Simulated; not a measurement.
For BaAl4 (I4/mmm, No. 139), PBE-D3(BJ) (PAW) gives:

* **lattice constant a**: 4.503 Å
* **lattice parameter c**: 11.220 Å
* **cohesive energy**: 3.67 eV/atom
* **formation enthalpy**: -0.226 eV/atom

Task: What does HSE06 (PAW) give for the same quantities?

Result: 
- lattice constant a: 4.551 Å (goes up by 1.1 %)
- lattice parameter c: 11.324 Å (rises by 0.9 %)
- cohesive energy: 3.39 eV/atom (falls by 0.28 eV/atom)
- formation enthalpy: -0.297 eV/atom (moves by -0.071 eV/atom)

Changes are worked out from the printed values.

Unless a cell is named, each level is at its own relaxed cell (PBE-D3(BJ) 22.75, HSE06 23.46 Å³/atom).

The program's density-functional and Hartree–Fock values are scalar-relativistic unless marked +SOC, with PAW data made under PBE.
